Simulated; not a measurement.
System: interstitial Cu in chalcopyrite CuInS2 (charge state +1). These are PBE, PAW (plane waves to 420 eV) values and carry that method's errors.

64-site cell at the relaxed PBE lattice, one k-point at (0.250, 0.250, 0.250), smearing 0.05 eV, spin-restricted, no finite-size correction. Energies are static. PBE gaps are too small, and in this host the defect's levels may merge with the bands. The charge state is imposed; whether it is stable for some Fermi level was not computed. Sites that were not tried may lie lower.

Barriers: single points on a 2×2×2 k-point mesh shifted by half a step at the bands' geometries.

Relaxed starting cell (atoms counted from 1):

```yaml
crystal:
  lattice:
    - [11.16017, 0.00000, 0.00000]
    - [0.00000, 11.16017, 0.00000]
    - [0.00000, 0.00000, 11.22307]
  atoms:
    - { symbol: Cu, position: [0.99179, 0.00924, 0.00059] }
    - { symbol: Cu, position: [0.99889, 0.50149, 0.00375] }
    - { symbol: Cu, position: [0.50483, 0.99784, 0.00246] }
    - { symbol: Cu, position: [0.49959, 0.50098, 0.00117] }
    - { symbol: Cu, position: [0.00000, 0.24903, 0.25051] }
    - { symbol: Cu, position: [0.00018, 0.75098, 0.24823] }
    - { symbol: Cu, position: [0.49960, 0.25148, 0.25005] }
    - { symbol: Cu, position: [0.50046, 0.74950, 0.25093] }
    - { symbol: In, position: [0.24903, 0.25225, 0.00033] }
    - { symbol: In, position: [0.25882, 0.74296, 0.00829] }
    - { symbol: In, position: [0.74767, 0.25225, 0.00526] }
    - { symbol: In, position: [0.75052, 0.75003, 0.00207] }
    - { symbol: In, position: [0.24872, 0.00105, 0.24987] }
    - { symbol: In, position: [0.24968, 0.49712, 0.25276] }
    - { symbol: In, position: [0.74890, 0.00026, 0.25197] }
    - { symbol: In, position: [0.74906, 0.50142, 0.25092] }
    - { symbol: S, position: [0.38910, 0.37540, 0.12516] }
    - { symbol: S, position: [0.39155, 0.87691, 0.12724] }
    - { symbol: S, position: [0.88959, 0.37530, 0.12783] }
    - { symbol: S, position: [0.88727, 0.87731, 0.12693] }
    - { symbol: S, position: [0.12403, 0.35609, 0.37636] }
    - { symbol: S, position: [0.12323, 0.85994, 0.37304] }
    - { symbol: S, position: [0.62288, 0.36056, 0.37357] }
    - { symbol: S, position: [0.62500, 0.85807, 0.37374] }
    - { symbol: S, position: [0.10914, 0.12538, 0.12344] }
    - { symbol: S, position: [0.11073, 0.62227, 0.12749] }
    - { symbol: S, position: [0.60893, 0.12422, 0.12699] }
    - { symbol: S, position: [0.60891, 0.62451, 0.12455] }
    - { symbol: S, position: [0.37539, 0.13913, 0.37436] }
    - { symbol: S, position: [0.37402, 0.63904, 0.37461] }
    - { symbol: S, position: [0.87478, 0.13963, 0.37562] }
    - { symbol: S, position: [0.87541, 0.64072, 0.37378] }
    - { symbol: Cu, position: [0.26100, 0.25766, 0.49605] }
    - { symbol: Cu, position: [0.24605, 0.74829, 0.49663] }
    - { symbol: Cu, position: [0.74907, 0.25162, 0.49740] }
    - { symbol: Cu, position: [0.75009, 0.74937, 0.49954] }
    - { symbol: Cu, position: [0.30583, 0.02717, 0.71937] }
    - { symbol: Cu, position: [0.25077, 0.50174, 0.75021] }
    - { symbol: Cu, position: [0.75004, 0.00012, 0.74912] }
    - { symbol: Cu, position: [0.74647, 0.49916, 0.74912] }
    - { symbol: In, position: [0.99688, 0.99690, 0.49807] }
    - { symbol: In, position: [0.00017, 0.50048, 0.49687] }
    - { symbol: In, position: [0.50500, 0.00162, 0.49657] }
    - { symbol: In, position: [0.50036, 0.50146, 0.49957] }
    - { symbol: In, position: [0.99317, 0.26518, 0.75349] }
    - { symbol: In, position: [0.99122, 0.73747, 0.74681] }
    - { symbol: In, position: [0.50568, 0.25311, 0.74863] }
    - { symbol: In, position: [0.50302, 0.75130, 0.75086] }
    - { symbol: S, position: [0.13295, 0.12971, 0.62688] }
    - { symbol: S, position: [0.13929, 0.62362, 0.62379] }
    - { symbol: S, position: [0.64216, 0.12570, 0.62348] }
    - { symbol: S, position: [0.63944, 0.62527, 0.62460] }
    - { symbol: S, position: [0.38296, 0.11500, 0.87901] }
    - { symbol: S, position: [0.37623, 0.60973, 0.87260] }
    - { symbol: S, position: [0.87030, 0.11525, 0.87159] }
    - { symbol: S, position: [0.86857, 0.60381, 0.87704] }
    - { symbol: S, position: [0.36171, 0.37624, 0.62670] }
    - { symbol: S, position: [0.36512, 0.86976, 0.61535] }
    - { symbol: S, position: [0.85574, 0.37823, 0.62006] }
    - { symbol: S, position: [0.85827, 0.87253, 0.62475] }
    - { symbol: S, position: [0.12581, 0.39484, 0.87707] }
    - { symbol: S, position: [0.10064, 0.86195, 0.89745] }
    - { symbol: S, position: [0.62507, 0.39063, 0.87736] }
    - { symbol: S, position: [0.62708, 0.89025, 0.87538] }
    - { symbol: Cu, position: [0.10059, 0.02099, 0.78853] }
```
Cell charge +1.

End state 1 differs by these moves (Å; atoms that move under 0.08 Å are left out):

```
atom  element     Δx     Δy     Δz
----  -------  -----  -----  -----
1          Cu  -0.45   0.22   0.34
5          Cu  -0.15   0.13   0.07
6          Cu   0.04  -0.04   0.06
9          In   0.08   0.15  -0.02
10         In   0.00  -0.06  -0.05
17          S   0.05   0.05   0.06
20          S  -0.02  -0.06   0.07
25          S   0.08   0.04   0.00
33         Cu  -0.12  -0.10   0.04
34         Cu   0.05   0.04   0.06
37         Cu  -0.54  -0.22   0.32
45         In   0.08  -0.15  -0.02
49          S   0.08  -0.04  -0.01
54          S   0.04  -0.07  -0.01
58          S  -0.03   0.07   0.08
59          S   0.05  -0.05   0.06
62          S   0.52   0.00  -0.48
65         Cu   0.64   0.04   1.92
```

Problem. What forward and backward barriers to end state 1 does PBE, PAW give?

Solution. forward 0.15 eV, backward 0.15 eV; at the saddle point atom 65 has neighbours Cu at 2.38, Cu at 2.60; S at 2.20, S at 2.32, S at 2.72 Å. The saddle point's order was not checked.
